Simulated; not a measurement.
The reference is Li₂Se in the anti-fluorite structure (space group Fm-3m, No. 225; a = 5.945 Å). Axes: x, y, z lie along the cube axes.

All numbers come from DFT with PBEsol, PAW potentials and a 420 eV plane-wave cutoff, without spin-orbit coupling.

Strains are applied to the cell and any free atomic positions relax.

One change was made to it. Results:

| quantity | base | after |
|---|---|---|
| energy relative to the base (free energy F) | 0 meV/atom | +3.5 meV/atom |
| smallest direct gap | 3.36 eV | 3.43 eV |
| band gap | 2.82 eV | 2.64 eV |

### Question
What was done to the base?
(A) uniaxial strain ε_zz = +1.50 %
(B) uniaxial strain ε_zz = −0.50 %
(C) uniaxial strain ε_zz = −3.00 %
(D) uniaxial strain ε_zz = −2.00 %
(E) uniaxial strain ε_zz = −1.00 %

### Answer
C, uniaxial strain ε_zz = −3.00 %. For comparison, the band gap in the other runs: uniaxial strain ε_zz = −0.50 % gives 2.79 eV; uniaxial strain ε_zz = −2.00 % gives 2.70 eV; uniaxial strain ε_zz = −1.00 % gives 2.76 eV; uniaxial strain ε_zz = +1.50 % gives 2.79 eV.

Stability against distortions was not tested.
